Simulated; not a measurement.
Seebeck coefficient (μV/K, mean over directions) of p-type KNbO₃ (Pm-3m) against carrier density, PBEsol with spin-orbit coupling, rigid bands. Computed gap 1.49 eV; densities at which minority carriers matter at this gap, or further valleys turn the trend, are left out. Conductivity mass 2.0 mₑ (harmonic mean over directions), N_v = 4.1e20 cm⁻³ at 300 K.

```
hole density  300 K  500 K
------------  -----  -----
1e16 cm⁻³      1148   1199
1e17 cm⁻³       ___   1001
1e18 cm⁻³       751    803
3e18 cm⁻³       ___    708
1e19 cm⁻³       ___    604
3e19 cm⁻³       459    510
1e20 cm⁻³       356    406
3e20 cm⁻³       263    312
1e21 cm⁻³       165    210
```

Problem. What belongs in the gaps?

Solution. 
- 1e17 cm⁻³, 300 K: 950
- 3e18 cm⁻³, 300 K: 657
- 1e19 cm⁻³, 300 K: 553

Rigid bands with a gap fixed in temperature, one relaxation time for all states, no polarons or phonon drag, and whether or not such doping can be reached.

KNbO3 (Pm-3m): a high-temperature phase held by its symmetry.
